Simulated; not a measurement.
Consider a 12-atom supercell of NiSi$_{2}$ (space group Fm-3m, No. 225; a = 5.390 Å; non-magnetic) at its relaxed geometry.

Level of theory: PBEsol (PAW; 420 eV plane waves; no spin-orbit coupling).

Perturbation: a neutral H interstitial (started 2.11 Å from the nearest host atom), atoms relaxed at fixed cell, starting from a slightly rattled geometry.

Problem. What happens to the largest displacement of a host atom from its site in the perfect cell?

Solution. The largest displacement of a host atom from its site in the perfect cell amounts to 0.04 Å.

The magnetic state is the one reached from the starting moments; the real material's order can differ, and small cells can't hold many antiferromagnetic ones. In so small a cell the defect repeats every few ångströms: this is an ordered compound, not a dilute defect. Seeded moments were not kept for H interstitial (started 2.11 Å from the nearest host atom) and the base. Spin-polarised in the final run: H interstitial (started 2.11 Å from the nearest host atom); the other runs are not. The defect cell is spin-polarised and ends with 0.0 μB.
